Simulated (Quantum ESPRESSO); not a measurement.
## Dielectric-response calculation of ZnS (P6_3mc, 8 atoms in the cell) at several settings

```xyz
8
Lattice="3.8227 0.0000 0.0000 -1.9114 3.3106 0.0000 0.0000 0.0000 12.5200" Properties=species:S:1:pos:R:3 pbc="T T T"
Zn     0.0000     0.0000     0.0000
Zn     0.0000     0.0000     6.2600
Zn     0.0000     2.2070     3.1300
Zn     1.9114     1.1035     9.3900
S      0.0000     0.0000     2.3475
S      0.0000     0.0000     8.6075
S      0.0000     2.2070     5.4775
S      1.9114     1.1035    11.7375
```

Base: Quantum ESPRESSO 7.5 with revPBE, PSlibrary ultrasoft (PBE) pseudopotentials. Its settings: ecutwfc = 50 Ry; ecutrho = 300 Ry; occupations = smearing; smearing = mp; degauss = 0.0147 Ry; input_dft = revpbe; potentials = {Zn: Zn.pbe-dn-rrkjus_psl.1.0.0.UPF, S: S.pbe-n-rrkjus_psl.1.0.0.UPF}; K_POINTS = automatic 5 5 2 0 0 0; conv_thr = 1e-10 Ry. Starting volume 19.81 Å³ per atom.

Each line gives the change from the base single point and the result:

- occupations: smearing → fixed; smearing: mp → default; degauss: 0.0147 Ry → default; nbnd: default → 42; ph.x.tr2_ph: default → 1e-14; ph.x.trans: default → false; ph.x.epsil: default → true; ph.x.zeu: default → true: pressure 2.31 GPa; largest force (vector length) 0.046 eV/Å; ε∞ at this k-point mesh (xx, yy, zz) 6.27, 6.27, 5.94; Born charges at this mesh (mean of the diagonal, e) Zn 2.03, Zn 2.03, Zn 2.03, Zn 2.03, S -2.03, S -2.03, S -2.03, S -2.03.
- occupations: smearing → fixed; smearing: mp → default; degauss: 0.0147 Ry → default; K_POINTS: automatic 5 5 2 0 0 0 → automatic 8 8 3 0 0 0; nbnd: default → 42; ph.x.tr2_ph: default → 1e-14; ph.x.trans: default → false; ph.x.epsil: default → true; ph.x.zeu: default → true: pressure 2.27 GPa; largest force (vector length) 0.043 eV/Å; ε∞ at this k-point mesh (xx, yy, zz) 5.79, 5.79, 5.81; Born charges at this mesh (mean of the diagonal, e) Zn 1.97, Zn 1.97, Zn 1.97, Zn 1.97, S -1.97, S -1.97, S -1.98, S -1.98.
- occupations: smearing → fixed; smearing: mp → default; degauss: 0.0147 Ry → default; K_POINTS: automatic 5 5 2 0 0 0 → automatic 3 3 1 0 0 0; nbnd: default → 42; ph.x.tr2_ph: default → 1e-14; ph.x.trans: default → false; ph.x.epsil: default → true; ph.x.zeu: default → true: pressure 2.88 GPa; largest force (vector length) 0.101 eV/Å; ε∞ at this k-point mesh (xx, yy, zz) 9.03, 9.03, 7.36; Born charges at this mesh (mean of the diagonal, e) Zn 2.46, Zn 2.46, Zn 2.45, Zn 2.45, S -2.46, S -2.46, S -2.45, S -2.45.

The starting cell comes from a database of published, mostly measured structures (it also holds non-ambient and calculated ones), without a prior relaxation at this level.

The response belongs to this unrelaxed cell. The Born charges are given after the acoustic sum rule was imposed, which shifts them strongly on the 3 3 1 mesh. That mesh is far too coarse for ε∞ and the charges, and ε∞ (xx) still falls from 6.27 to 5.79 between 5 5 2 and 8 8 3, so even the densest mesh here isn't shown to be converged.
